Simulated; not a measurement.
Here is the system:

Host crystal: rock-salt TiN, a metal or without a clear band gap (PBE).

End structure of O on the 1x1 (100) surface of rock-salt TiN (cut with top plane N + Ti), one in a 2x2 cell, started at the site 'bridge N-Ti (span 2.1 Å)':

```yaml
crystal:
  lattice:
    - [6.00603, 0.00000, 0.00000]
    - [0.00000, 6.00603, 0.00000]
    - [0.00000, 0.00000, 25.50000]
  atoms:
    - { symbol: N, position: [0.00000, 0.00000, 0.37332] }
    - { symbol: N, position: [0.00000, 0.50000, 0.37332] }
    - { symbol: N, position: [0.50000, 0.00000, 0.37332] }
    - { symbol: N, position: [0.50000, 0.50000, 0.37332] }
    - { symbol: Ti, position: [0.25000, 0.25000, 0.37990] }
    - { symbol: Ti, position: [0.25000, 0.75000, 0.37990] }
    - { symbol: Ti, position: [0.75000, 0.25000, 0.37990] }
    - { symbol: Ti, position: [0.75000, 0.75000, 0.37990] }
    - { symbol: N, position: [0.25000, 0.25000, 0.45741] }
    - { symbol: N, position: [0.25000, 0.75000, 0.45741] }
    - { symbol: N, position: [0.75000, 0.25000, 0.45741] }
    - { symbol: N, position: [0.75000, 0.75000, 0.45741] }
    - { symbol: Ti, position: [0.00000, 0.00000, 0.45964] }
    - { symbol: Ti, position: [0.00000, 0.50000, 0.45964] }
    - { symbol: Ti, position: [0.50000, 0.00000, 0.45964] }
    - { symbol: Ti, position: [0.50000, 0.50000, 0.45964] }
    - { symbol: N, position: [0.00013, 0.00013, 0.54222] }
    - { symbol: N, position: [0.00012, 0.50014, 0.54295] }
    - { symbol: N, position: [0.50014, 0.00012, 0.54295] }
    - { symbol: N, position: [0.50013, 0.50013, 0.54343] }
    - { symbol: Ti, position: [0.24401, 0.24401, 0.54043] }
    - { symbol: Ti, position: [0.24400, 0.75625, 0.54043] }
    - { symbol: Ti, position: [0.75625, 0.24400, 0.54043] }
    - { symbol: Ti, position: [0.75625, 0.75625, 0.54043] }
    - { symbol: N, position: [0.25367, 0.25367, 0.62485] }
    - { symbol: N, position: [0.25361, 0.74685, 0.62489] }
    - { symbol: N, position: [0.74685, 0.25361, 0.62489] }
    - { symbol: N, position: [0.74690, 0.74690, 0.62493] }
    - { symbol: Ti, position: [0.00051, 0.00051, 0.64448] }
    - { symbol: Ti, position: [0.00011, 0.50037, 0.62045] }
    - { symbol: Ti, position: [0.50037, 0.00011, 0.62045] }
    - { symbol: Ti, position: [0.50012, 0.50012, 0.61989] }
    - { symbol: O, position: [0.00144, 0.00144, 0.70867] }
```

Slab: 33 atoms, 6.5 Å thick at the start under the adsorbate (thin: gaps and levels are the slab's own); k 5x5x1, smearing 0.1 eV, dipole-corrected; single point; on the structure that PBE left under its start's symmetry; no spin, no spin-orbit, no U, no dispersion correction. At the end it is bonded to Ti. In PBE it is, or lies within 0.03 eV of, the lowest of the starts that converged; the order may differ at this level.

A negative adsorption energy means that the adsorbate is more stable on the surface than in its reference.

Problem. What adsorption energy against ½ O2(g) at the same level does r2SCAN, at the PBE geometry give?

Solution. -3.18 eV

Problem. What is the computed change of the work function (r2SCAN, at the PBE geometry)?

Solution. 2.80 eV

Problem. Estimate the work function of the top face that r2SCAN, at the PBE geometry returns for this input.

Solution. 5.53 eV

Problem. Give the change of the step from the bottom to the top vacuum level, against the clean slab at the level r2SCAN, at the PBE geometry.

Solution. 2.76 eV
